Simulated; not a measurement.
The parent structure is V₂O₅ (space group Pmmn, No. 59; a = 3.537 Å, b = 11.515 Å, c = 4.365 Å; layered, stacked along the Cartesian z axis).

The values are results of PBEsol, no spin-orbit coupling, not measurements.

Base values:

* **Band gap**: 1.82 eV
* **Width of the top valence band**: 0.65 eV
* **Pressure**: 0.00 GPa

The change: every lattice vector is stretched by 2.38 %, atoms relaxed at fixed cell.

**Question.** Predict the new largest internal atomic displacement.

**Answer.** The largest internal atomic displacement amounts to 0.091 Å.

**Question.** What happens to the band gap?

**Answer.** The band gap decreases by 0.03 eV, from 1.82 eV to 1.79 eV.

**Question.** What happens to the energy relative to the base?

**Answer.** The energy grows by 18 meV/atom.

**Question.** How does this affect the width of the top valence band?

**Answer.** The width of the top valence band shrinks by 0.10 eV (0.65 eV → 0.55 eV).

**Question.** What does the calculation give for the pressure after the change?

**Answer.** The pressure (mean of the normal stresses, compression positive) goes from zero to -5.75 GPa.

The cells carry an imposed strain or load. No phonon test of stability was made. Seeded moments were not kept for the base. All final runs are without spin polarisation. No dispersion term is included in the PBEsol runs.
